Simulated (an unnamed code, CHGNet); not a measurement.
## Segregation of Cu: Al (fcc), Σ9 (221) [1-10] symmetric tilt

One Cu atom replaces one Al atom in a bicrystal of 28 atoms (one solute to 25 Å² of one boundary, a high coverage); atoms relaxed, cell held. Energies count from the site farthest from both boundaries, which lies only 4.7 Å away; negative means that the solute is drawn to the site. The cell is neutral. 

Levels: PBE (unnamed code, plane waves, PAW) and the machine-learned potential CHGNet 0.3.0. Spin-orbit coupling is left out.

```json
[
 {"distance (Å)": "0.64", "PBE (eV)": "-0.34", "CHGNet (eV)": "-0.18"},
 {"distance (Å)": "0.64", "PBE (eV)": "-0.34", "CHGNet (eV)": "-0.18"},
 {"distance (Å)": "1.03", "PBE (eV)": "-0.28", "CHGNet (eV)": "-0.09"},
 {"distance (Å)": "1.96", "PBE (eV)": "-0.34", "CHGNet (eV)": "-0.15"},
 {"distance (Å)": "4.66", "PBE (eV)": "0.00", "CHGNet (eV)": "0.00"}
]
```
